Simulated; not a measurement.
A periodic model of amorphous Si₈₀:

```
Si
1.0
   11.46542     0.08973     0.11381
    0.08973    11.64232     0.41344
    0.11381     0.41344    11.61862
Si
80
Direct
  0.15663   0.49634   0.91981
  0.35754   0.29464   0.94776
  0.72220   0.73167   0.21296
  0.71223   0.86627   0.35386
  0.22519   0.53637   0.18480
  0.75304   0.54434   0.68841
  0.54171   0.18648   0.52516
  0.91461   0.66964   0.18246
  0.77139   0.59481   0.47992
  0.39353   0.96104   0.46217
  0.26301   0.88988   0.16259
  0.64740   0.07462   0.09431
  0.81718   0.99046   0.20846
  0.87945   0.83198   0.46947
  0.02084   0.49495   0.22084
  0.84713   0.08919   0.67481
  0.58623   0.54768   0.80676
  0.89186   0.33589   0.52231
  0.03226   0.38078   0.06389
  0.98471   0.57574   0.84399
  0.03585   0.45286   0.42239
  0.20598   0.72005   0.08490
  0.58333   0.68269   0.49168
  0.97436   0.99802   0.54463
  0.12622   0.93725   0.31081
  0.43561   0.09857   0.68183
  0.62624   0.27554   0.05081
  0.01090   0.09813   0.25549
  0.99312   0.17843   0.44018
  0.64138   0.86860   0.56444
  0.23366   0.07548   0.66205
  0.56770   0.43304   0.40247
  0.46535   0.62979   0.65901
  0.86649   0.41644   0.81208
  0.36776   0.39512   0.12655
  0.01673   0.78443   0.02552
  0.72310   0.51100   0.27407
  0.01636   0.76659   0.33321
  0.47126   0.67217   0.32334
  0.16443   0.75001   0.59724
  0.67639   0.34265   0.55635
  0.03664   0.88260   0.84166
  0.41823   0.86427   0.28810
  0.13845   0.21818   0.76406
  0.39495   0.44166   0.65093
  0.85247   0.65120   0.98080
  0.45259   0.14986   0.34869
  0.13126   0.63275   0.44582
  0.30336   0.56551   0.36459
  0.79873   0.74883   0.66181
  0.76819   0.32104   0.20814
  0.52130   0.01041   0.95718
  0.20452   0.15979   0.95654
  0.57018   0.35826   0.73663
  0.50151   0.19017   0.84654
  0.56829   0.99837   0.27521
  0.31358   0.98946   0.98340
  0.27872   0.25364   0.26128
  0.23640   0.92548   0.81176
  0.25309   0.38161   0.79068
  0.50282   0.64644   0.96349
  0.84153   0.10350   0.00446
  0.31279   0.75024   0.73468
  0.36163   0.39233   0.46447
  0.94434   0.26368   0.70810
  0.17657   0.29435   0.43077
  0.85451   0.98026   0.85048
  0.47930   0.89843   0.68961
  0.29835   0.64725   0.92347
  0.57413   0.60994   0.15813
  0.76001   0.80151   0.85978
  0.99890   0.74103   0.71392
  0.18128   0.94520   0.51646
  0.80658   0.14858   0.33335
  0.54054   0.32069   0.23300
  0.84124   0.31422   0.00396
  0.98875   0.97605   0.09150
  0.55949   0.83209   0.87594
  0.13006   0.21194   0.13135
  0.71167   0.06695   0.52086
```

The numbers are results of PBE, scalar-relativistic without spin-orbit coupling (plane waves to 420 eV, PAW), not measurements. Neutral PBE cell, which sets pressure and energy at the relaxed geometry: sampling: a 2×2×2 Γ-centred mesh; Fermi-Dirac width 0.05 eV; no spin polarisation.

Preparation: random packing, a CHGNet melt and quench, and a DFT relaxation. The hot cell started wider than the set density and was brought back towards it in steps. It is the lowest in DFT energy of 4 quenches. It is a model cell: composition and starting density were chosen by hand, and all elements were melted together. No dispersion term was used. A short ab initio anneal came between quench and relaxation. Its density started from a set value of 2.40 and ended at 2.41 g/cm³. The quench (nominally 58 K/ps over its main leg) was far faster than any real one, so the model tends to hold more defects than a real film. A cell of this size samples the disorder only roughly. Volume and shape were free in the relaxation.

Problem. Give the pressure, the energy against reference phases and the spacing of the highest filled and lowest empty levels.

Solution. 
```yaml
Pressure on a 2×2×2 Γ-centred mesh: 0.08 GPa
Largest force and stress component on that mesh (the relaxation ran on one k-point at (1/4, 1/4, 1/4)): 0.18 eV/Å and 0.3 GPa
Energy relative to silicon (lowest mix at this level among the phases computed, not always the ambient ones): 0.328 eV/atom
Gap on a 2×2×2 Γ-centred mesh (PBE): within the smearing (under twice its width)
```

The levels at the Fermi energy are partly filled. A closed spacing in one fast-quenched cell at PBE doesn't show the material to be a metal.

Neighbours within Si-Si 2.74 Å count as bonded.

A PBE run started with 1 μB on atoms that lack a bond or may hold spare charge lost its moments; other starts weren't tried. It ran on the single k-point (1/4, 1/4, 1/4), where the levels are 0.25 eV apart, so it doesn't test the partly filled levels of the 2×2×2 mesh.
